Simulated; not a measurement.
Base system: TlBr in the CsCl type structure (space group Pm-3m, No. 221; a = 4.053 Å).

(Cell as relaxed with PBE.)

Levels (PAW, earlier PAW set): PBE (420 eV, no spin-orbit coupling); PBEsol (420 eV, no SOC).

Each level relaxes its own structure.

```csv
base,PBE,PBEsol
volume per atom,33.29 Å³,29.99 Å³
lattice parameter a,4.053 Å,3.915 Å
band gap,2.00 eV,1.59 eV
```

The change: every Br is replaced by As, then cell and atoms are relaxed.

| quantity | PBE | PBEsol |
|---|---|---|
| volume per atom | 24.99 Å³ | … |
| band gap | zero | … |

Given the PBE results, estimate those of PBEsol.


- volume per atom, PBEsol: 23.32 Å³
- band gap, PBEsol: zero

PBE's volume per atom lies 1.67 Å³ above PBEsol's (7.1 %); the two agree on the band gap. Neither level is exact; PBEsol is the comparison here, not a measurement.

With Tl present, leaving out spin-orbit coupling can change the band edges. No phonon test of stability was made. As relaxed here, TlAs is a hypothetical phase, not in the database extracts checked. All final runs are without spin polarisation.
